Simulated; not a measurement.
AlAs in the zinc blende type, held in plane at the (110) lattices named and relaxed along the normal at PBE; compressive side. Left out are strains over 5 %, unequal in-plane strains and gaps under 0.1 eV.

The numbers are results of PBE (plane waves to 420 eV, PAW), not measurements. No spin–orbit coupling; PBE gaps are too small against experiment.

```tsv
in-plane lattice of	in-plane strain (%)	PBE gap (eV)
ZnS	-4.970	0.56
Si	-4.490	0.68
GaP	-3.870	withheld
GaAs -3 %	-2.680	1.09
GaAs -2 %	-1.670	1.28
BeTe	-1.130	1.37
```

### Question
Fit y = a + b x to the rows shown by least squares, with x the second column and y the third, and predict the withheld row.

### Answer
The fit gives a = 1.631 and b = 0.212, with a root-mean-square miss of 0.017 on the rows shown. At x = -3.870 it predicts 0.81; the run gives 0.84, a miss of -0.03.
